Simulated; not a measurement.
**FeCo, magnetic orders**

Consider FeCo in the CsCl type structure (space group Pm-3m, No. 221; a = 2.839 Å; ferromagnetic).

Each order is relaxed in cell and atoms; arrows give the starting signs on the magnetic atoms.

All numbers come from r2SCAN (PAW, without spin-orbit coupling).

Notes on the quantities. energy relative to the base: σ→0; to 0.01 eV only: unlike meshes or grids.

```csv
variant,energy relative to the base,shortest interatomic distance
base,0.00 eV/atom,2.458 Å
"↑↑↑↓ start, q = (0, 0, 1/2), 4 atoms",0.00 eV/atom,2.458 Å
"↑↓ start, q = (0, 0, 0), 2 atoms",0.00 eV/atom,2.458 Å
non-magnetic,…,…
```

### Question
What belongs in the blanks?

### Answer

- non-magnetic, energy relative to the base: +1.16 eV/atom
- non-magnetic, shortest interatomic distance: 2.363 Å

The magnetic state is the one reached from the starting moments; the real material's order can differ, and small cells can't hold many antiferromagnetic ones. Stability against distortions was not tested. Seeded moments were not kept for ↑↑↑↓ start, q = (0, 0, 1/2), 4 atoms and ↑↓ start, q = (0, 0, 0), 2 atoms. Spin-polarised in the final run: ↑↑↑↓ start, q = (0, 0, 1/2), 4 atoms, base and ↑↓ start, q = (0, 0, 0), 2 atoms; the other runs are not.
